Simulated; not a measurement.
**GaP, response to strain**

Start from GaP in the zinc blende structure (space group F-43m, No. 216).

```xyz
2
Lattice="0.0000 2.6957 2.6957 2.6957 0.0000 2.6957 2.6957 2.6957 0.0000" Properties=species:S:1:pos:R:3 pbc="T T T"
Ga     0.0000     0.0000     0.0000
P      1.3478     1.3478     1.3478
```

Cartesian axes are those of the cell as printed.

Strains are applied to the cell and any free atomic positions relax; under biaxial strain the out-of-plane vector relaxes too.

Level of theory: LDA, spin-orbit coupling left out.

Candidates:
(a) biaxial strain +2.00 %, plane normal [001], relaxed out of plane
(b) biaxial strain +0.50 %, plane normal [001], relaxed out of plane
(c) biaxial strain −1.00 %, plane normal [001], relaxed out of plane
(d) biaxial strain +3.00 %, plane normal [001], relaxed out of plane
(e) biaxial strain −0.50 %, plane normal [001], relaxed out of plane

Notes on the quantities. in-plane stress: mean in-plane stress (compression positive).

Problem. Order them by in-plane stress, highest first.

Solution. (c) biaxial strain −1.00 %, plane normal [001], relaxed out of plane (+1.5 GPa), (e) biaxial strain −0.50 %, plane normal [001], relaxed out of plane (+0.8 GPa), (b) biaxial strain +0.50 %, plane normal [001], relaxed out of plane (-0.7 GPa), (a) biaxial strain +2.00 %, plane normal [001], relaxed out of plane (-2.8 GPa), (d) biaxial strain +3.00 %, plane normal [001], relaxed out of plane (-4.0 GPa)

Semilocal Kohn–Sham gaps tend to fall short of experiment. No phonon test of stability was made.
